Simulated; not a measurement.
Start of a relaxation of MoS2 on MoS2 (MoS2 trigonal-prismatic (1H)):

```xyz
6
Lattice="3.1540 0.0000 0.0000 -1.5770 2.7314 0.0000 0.0000 0.0000 27.3400" Properties=species:S:1:pos:R:3 pbc="T T T"
S      1.5770     0.9105     9.0000
Mo     0.0000     1.8210    10.5600
S      1.5770     0.9105    12.1200
S      0.0000     0.0000    15.2200
Mo     1.5770     0.9105    16.7800
S      0.0000     0.0000    18.3400
```

Calculation: PBE (plane waves to 420 eV, PAW). Spin–orbit coupling is left out; the runs are not spin-polarised. Its k-point mesh 12×12×1, Fermi–Dirac width 0.01 eV. A dipole correction is on.

Without a dispersion term the force test is met over a range of spacings. Held fixed: the whole cell; free forces relaxed under 0.012 eV/Å.

Problem. What does it relax into, and how much energy is released?

Solution. The energy falls by 0.047 eV, and the end has space group P3m1, which the start had and the run cannot lower; the largest move of an atom within the cell is 0.649 Å (S1).

```xyz
6
Lattice="3.1540 0.0000 0.0000 -1.5770 2.7314 0.0000 0.0000 0.0000 27.3400" Properties=species:S:1:pos:R:3 pbc="T T T"
S      1.5770     0.9105     8.3509
Mo     0.0000     1.8210     9.9239
S      1.5770     0.9105    11.4969
S      0.0000     0.0000    15.8431
Mo     1.5770     0.9105    17.4161
S      0.0000     0.0000    18.9891
```
